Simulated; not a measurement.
# Effective masses and thermopower of KNbO₃ under load (space group R-3m)

Data:

```yaml
crystal:
  lattice:
    - [3.98416, -0.00703, -0.00703]
    - [-0.00703, 3.98416, -0.00703]
    - [-0.00703, -0.00703, 3.98416]
  atoms:
    - { symbol: K, position: [0.00000, 0.00000, 0.00000] }
    - { symbol: Nb, position: [0.50000, 0.50000, 0.50000] }
    - { symbol: O, position: [0.00000, 0.50000, 0.50000] }
    - { symbol: O, position: [0.50000, 0.00000, 0.50000] }
    - { symbol: O, position: [0.50000, 0.50000, 0.00000] }
```

All values below come from PBEsol with spin-orbit coupling, rigid bands (plane waves, PAW). Condition of this run: uniaxial stress along [111] of 1 GPa (compression positive) (the target of the relaxation). Geometry: cell and atoms relaxed with PBEsol, then loaded as said.

```yaml
band_gap: 1.48 eV
electron conductivity mass (300 K, dilute): 0.46 mₑ
hole conductivity mass (300 K, dilute): 2.0 mₑ
effective density of states N_c (300 K): 2.2e19 cm⁻³
effective density of states N_v (300 K): 3.8e20 cm⁻³
density_of_states_mass_electrons: 0.92 mₑ
density_of_states_mass_holes: 6.2 mₑ
Seebeck coefficient, n-type 1e19 cm⁻³, 300 K: -349 μV/K
best n-type power factor at 300 K for τ = 10 fs (best axis; densities from 1e16 to 1e21 cm⁻³ tried, whether or not they can be reached): 26 μW/(cm·K²) at 3e20 cm⁻³
Seebeck coefficient, p-type 1e19 cm⁻³, 300 K: 553 μV/K
```

Rigid bands; masses and Seebeck coefficients take one relaxation time τ for all states and one kind of carrier; polarons and phonon drag are left out.
